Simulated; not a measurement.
Base system: GaN in the zinc blende structure (space group F-43m, No. 216; a = 4.549 Å). Axes: x, y, z lie along the cube axes.

Perturbation: biaxial strain −1.06 %, plane normal [001], relaxed out of plane (Cartesian); in-plane vectors clamped, the third vector and the atoms free.

Levels (PAW, earlier PAW set): PBE (420 eV, spin-orbit coupling left out); PBE+SOC (420 eV, with spin-orbit coupling).

The geometry is relaxed with PBE.

| Quantity | Value |
|---|---|
| PBE lowest conduction level above the VBM at special points | Γ 1.57 eV; X 3.27 eV; M 3.41 eV; N 4.48 eV |
| PBE width of the top valence band | 3.59 eV |
| PBE valence-band top at Γ | 0.00, 0.00, -0.10 eV |
| PBE pressure | 1.83 GPa |

**Question.** How does going to PBE+SOC change the lowest conduction level above the VBM at special points, width of the top valence band, valence-band top at Γ and pressure?

**Answer.** The lowest conduction level above the VBM at special points becomes Γ 1.57 eV; X 3.27 eV; M 3.40 eV; N 4.47 eV (PBE: Γ 1.57 eV; X 3.27 eV; M 3.41 eV; N 4.48 eV); the width of the top valence band drops by 0.03 eV, from 3.59 eV to 3.56 eV; the valence-band top at Γ (three highest Kramers pairs, from the VBM) becomes 0.00, -0.01, -0.11 eV (PBE: 0.00, 0.00, -0.10 eV); the pressure stays essentially unchanged (1.83 GPa against 1.81 GPa).

Single points use the geometry relaxed with PBE. Differences between runs with and without spin-orbit coupling are approximate. The levels and masses belong to the bands next to the band gap. No phonon test of stability was made. This is not the structure that GaN has at room temperature and ambient pressure. Labels are those of the standard path for the cell's own space group.
